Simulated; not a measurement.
**Defect calculation: O vacancy (broken-bond start) in monoclinic ZrO2**

Level of theory: PBE, PAW (plane waves to 420 eV). A 2×2×2 supercell of 96 sites was used; the energies come from a 2×2×2 shifted sampling of its zone. Sites at the start: the O(1,3-fold) site; a neighbour pushed 0.95 Å away from the vacancy. Charged cells carry a point-charge image correction with potential alignment at far atoms. Dielectric constants: PBE linear response of the host. A cell of this size leaves errors of a few tenths of an eV.  Spin–orbit coupling is left out. Each state is the lowest found from its start.

Formation energies E_f are given with the Fermi level at the valence-band maximum. Chemical conditions: O-rich (Δμ(O) = 0.00 eV; only phases computed here count, gases as isolated molecules at 0 K); Zr-rich (Δμ(O) = -5.13 eV; only phases computed here count, gases as isolated molecules at 0 K). Reference phases: O: O2 molecule in a box.

| charge | moment (μB) | point group | largest move off a lattice site (Å) | image correction with alignment (eV) | E_f, O-rich (eV) | E_f, Zr-rich (eV) |
|---|---|---|---|---|---|---|
| +2 | not spin-polarised | C1 | 0.40 | 0.17 | 0.41 | -4.72 |
| +1 | 1.0 | C1 | 0.20 | 0.00 | 3.04 | -2.09 |
| 0 | not spin-polarised | C1 | 0.12 | 0.00 | 6.06 | 0.93 |

Point groups are those of the whole cell at tolerances of 0.03 and 0.1 Å ("near" where only the looser one holds); none is given for unsettled states.

Not the lowest form: the same atoms on another site or from another start ended lower, by 0.12 eV at charge 0. The levels below are those of this configuration alone.

Transition levels above the valence-band maximum: ε(+2/+1) = 2.63 eV; ε(+1/0) = 3.02 eV.

Flagged in the runs: a host whose relaxation on this sampling wasn't shown to rest.
